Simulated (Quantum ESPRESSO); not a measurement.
## Quantum ESPRESSO run on Ni (Fm-3m, 1 atom in the cell): self-consistent single point

Method: PBE, SSSP 1.1.2 precision (PBE) pseudopotentials (plane waves; Quantum ESPRESSO).

This input was run:

```fortran
&CONTROL
    calculation = 'scf'
    outdir = './tmp'
    pseudo_dir = './'
    tprnfor = .true.
    tstress = .true.
/
&SYSTEM
    ibrav = 2
    celldm(1) = 6.56536209
    nat = 1
    ntyp = 1
    ecutwfc = 65
    ecutrho = 520
    occupations = 'smearing'
    smearing = 'fd'
    degauss = 0.0073499
    nspin = 2
    starting_magnetization(1) = 0.056
/
&ELECTRONS
    conv_thr = 1e-10
    mixing_beta = 0.3
/
ATOMIC_SPECIES
Ni    58.6934  ni_pbe_v1.4.uspp.F.UPF
ATOMIC_POSITIONS {alat}
Ni    0.00000000    0.00000000    0.00000000
K_POINTS {automatic}
11 11 11  0 0 0
```

Output, abridged:

```
     G-vector sticks info
     --------------------
     sticks:   dense  smooth     PW     G-vecs:    dense   smooth      PW
     Sum         769     379    121                14163     5029     941

     bravais-lattice index     =            2
     lattice parameter (alat)  =       6.5654  a.u.
     unit-cell volume          =      70.7483 (a.u.)^3
     number of atoms/cell      =            1
     number of atomic types    =            1
     number of electrons       =        18.00
     number of Kohn-Sham states=           13
     kinetic-energy cutoff     =      65.0000  Ry
     charge density cutoff     =     520.0000  Ry
     scf convergence threshold =      1.0E-10
     mixing beta               =       0.3000
     number of iterations used =            8  plain     mixing
     Exchange-correlation=  SLA  PW   PBX  PBC
                           (   1   4   3   4   0   0   0)

     crystal axes: (cart. coord. in units of alat)
               a(1) = (  -0.500000   0.000000   0.500000 )
               a(2) = (   0.000000   0.500000   0.500000 )
               a(3) = (  -0.500000   0.500000   0.000000 )

     reciprocal axes: (cart. coord. in units 2 pi/alat)
               b(1) = ( -1.000000 -1.000000  1.000000 )
               b(2) = (  1.000000  1.000000  1.000000 )
               b(3) = ( -1.000000  1.000000 -1.000000 )

     ./ni_pbe_v1.4.uspp.F.UPF
     Pseudo is Ultrasoft + core correction, Zval = 18.0
     Using radial grid of  865 points,  6 beta functions with:
     Q(r) pseudized with 10 coefficients,  rinner =    0.980   0.980   0.980
                                                       0.980   0.980

     atomic species   valence    mass     pseudopotential
     Ni               18.00    58.69340     Ni( 1.00)

     Starting magnetic structure
     atomic species   magnetization
     Ni              0.056

     48 Sym. Ops., with inversion, found

   Cartesian axes

     site n.     atom                  positions (alat units)
         1        Ni     tau(   1) = (   0.0000000   0.0000000   0.0000000  )

     number of k points=    56  Fermi-Dirac smearing, width (Ry)=  0.0073
                       cart. coord. in units 2pi/alat
        k(    1) = (   0.0000000   0.0000000   0.0000000), wk =   0.0007513
        k(    2) = (  -0.0909091   0.0909091  -0.0909091), wk =   0.0060105
        k(    3) = (  -0.1818182   0.1818182  -0.1818182), wk =   0.0060105
   [... 53 lines left out ...]

     Dense  grid:    14163 G-vectors     FFT dimensions: (  36,  36,  36)

     Smooth grid:     5029 G-vectors     FFT dimensions: (  24,  24,  24)

     Initial potential from superposition of free atoms

     starting charge      16.0000, renormalised to      18.0000

     Self-consistent Calculation

     iteration #  1     ecut=    65.00 Ry     beta= 0.30
     Davidson diagonalization with overlap
     ethr =  1.00E-02,  avg # of iterations =  4.3

     total energy              =    -337.28853157 Ry
     estimated scf accuracy    <      30.23249453 Ry

     total magnetization       =     0.25 Bohr mag/cell
     absolute magnetization    =     0.27 Bohr mag/cell

     iteration #  2     ecut=    65.00 Ry     beta= 0.30
     Davidson diagonalization with overlap
     ethr =  1.00E-02,  avg # of iterations =  3.0

     total energy              =    -343.09342163 Ry
     estimated scf accuracy    <       0.89241458 Ry

     total magnetization       =     0.49 Bohr mag/cell
     absolute magnetization    =     0.54 Bohr mag/cell

     iteration #  3     ecut=    65.00 Ry     beta= 0.30
     Davidson diagonalization with overlap
     ethr =  4.96E-03,  avg # of iterations =  2.0

     total energy              =    -343.26941136 Ry
     estimated scf accuracy    <       0.04583256 Ry

     total magnetization       =     0.64 Bohr mag/cell
     absolute magnetization    =     0.71 Bohr mag/cell

   [... 8 blocks of this kind left out ...]

     iteration # 12     ecut=    65.00 Ry     beta= 0.30
     Davidson diagonalization with overlap
     ethr =  3.27E-12,  avg # of iterations =  1.5

     total energy              =    -343.28170238 Ry
     estimated scf accuracy    <          1.5E-10 Ry

     total magnetization       =     0.59 Bohr mag/cell
     absolute magnetization    =     0.68 Bohr mag/cell

     iteration # 13     ecut=    65.00 Ry     beta= 0.30
     Davidson diagonalization with overlap
     ethr =  8.43E-13,  avg # of iterations =  1.5

     Magnetic moment per site  (integrated on atomic sphere of radius R)
     atom   1 (R=0.292)  charge= 16.6733  magn=  0.6269

     End of self-consistent calculation

     Number of k-points >= 100: set verbosity='high' to print the bands.

     the Fermi energy is    18.7272 ev

!    total energy              =    -343.28170238 Ry
     estimated scf accuracy    <          4.3E-12 Ry
     smearing contrib. (-TS)   =      -0.00383361 Ry
     internal energy E=F+TS    =    -343.27786878 Ry

     The total energy is F=E-TS. E is the sum of the following terms:
     one-electron contribution =    -187.15394886 Ry
     hartree contribution      =     105.72668132 Ry
     xc contribution           =     -35.58809025 Ry
     ewald contribution        =    -226.26251099 Ry

     total magnetization       =     0.59 Bohr mag/cell
     absolute magnetization    =     0.68 Bohr mag/cell

     convergence has been achieved in  13 iterations

     Forces acting on atoms (cartesian axes, Ry/au):

     atom    1 type  1   force =     0.00000000    0.00000000    0.00000000

     Total force =     0.000000     Total SCF correction =     0.000000

          total   stress  (Ry/bohr**3)                   (kbar)     P=       83.50
   0.00056762  -0.00000000  -0.00000000           83.50       -0.00       -0.00
  -0.00000000   0.00056762   0.00000000           -0.00       83.50        0.00
  -0.00000000   0.00000000   0.00056762           -0.00        0.00       83.50

   JOB DONE.
```

The run converged in 13 iterations.

The starting cell has typed, rounded lattice constants, without a prior relaxation at this level. Its lattice was rescaled by a random factor within 2.5 % of one. With one magnetic atom in the cell only a parallel order is possible. With a pressure of about 8 GPa the cell is away from its equilibrium volume at this level.
